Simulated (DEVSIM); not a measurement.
# isotype n-n heterojunction Al0.2Ga0.8N/GaN

Device: isotype n-n heterojunction Al0.2Ga0.8N/GaN, at 350 K.

| layer (left to right) | material | thickness (μm) | Nd (cm⁻³) | τn (s) | τp (s) |
|---|---|---|---|---|---|
| 1 | Al0.2Ga0.8N | 0.700 | 2.1e17 | 2.4e-9 | 2.4e-9 |
| 2 | GaN | 0.180 | 1e16 | 2.4e-9 | 2.4e-9 |

Left contact: ohmic. Right contact: ohmic. Voltage is applied to the left contact. Recombination: SRH at mid-gap, radiative. Mobility is μmin + (μ − μmin)/(1 + (N/Nref)^α).

This is a model device: material constants are rounded textbook-type values typed into the input, and sizes, dopings and lifetimes were drawn at random. Values at 300 K; Nc and Nv go as T^1.5, mobilities as T to minus their exponent, the gap by Varshni's rule with the affinity fixed.

```tsv
parameter	Al0.2Ga0.8N	GaN
gap (eV)	3.804	3.43
affinity (eV)	3.838	4.1
permittivity	9.38	9.5
Nc (cm⁻³)	2.3e18	2.3e18
Nv (cm⁻³)	4.6e19	4.6e19
μn (cm²/Vs)	624	1200
μp (cm²/Vs)	30	100
μn,min	55	55
μp,min	3	3
Nref,n	2e17	2e17
Nref,p	3e17	3e17
αn	1	1
αp	2	2
T exponent of μn	1.5	1.5
T exponent of μp	2	2
B (cm³/s)	1e-11	1e-11
Varshni α (eV/K)	0.00091	0.00091
Varshni β (K)	830	830
```

Model (solved in DEVSIM): 1D drift-diffusion, Boltzmann statistics, complete ionisation; no tunnelling, impact ionisation, image-force lowering or self-heating. Band offsets follow the typed affinities; no thermionic-emission limit at abrupt steps, no polarisation charge.

```
Quantity                                        Result
---------------------------------------------  -------
Potential step across the device at zero bias  0.354 V
```

Dark forward current:

(V (V), J (A/cm²)): (0.05, 910); (0.20, 2600); (0.35, 4100); (0.50, 5900); (0.65, 7800); (0.80, 9900); (0.95, 12000); (1.10, 14000); (1.25, 17000); (1.40, 19000); (1.55, 22000); (1.70, 25000); (1.85, 27000); (2.00, 30000)
